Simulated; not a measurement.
**A computed series for Cs2AgBiBr6: response to strain**

Start from Cs$_{2}$AgBiBr$_{6}$ (space group Fm-3m, No. 225; a = 10.996 Å). Axes: x, y, z lie along the cube axes.

Strains are applied to the cell and any free atomic positions relax; under biaxial strain the out-of-plane vector relaxes too.

Method: LDA, PAW, cutoff 420 eV, no spin-orbit coupling.

Candidates:
(a) biaxial strain +3.00 %, plane normal [001], relaxed out of plane
(b) biaxial strain +1.50 %, plane normal [001], relaxed out of plane
(c) biaxial strain +2.25 %, plane normal [001], relaxed out of plane

Notes on the quantities. in-plane stress: mean in-plane stress (compression positive).

Order them by in-plane stress, highest first.

(b) biaxial strain +1.50 %, plane normal [001], relaxed out of plane (-0.9 GPa), (c) biaxial strain +2.25 %, plane normal [001], relaxed out of plane (-1.2 GPa), (a) biaxial strain +3.00 %, plane normal [001], relaxed out of plane (-1.5 GPa)

No phonon test of stability was made.
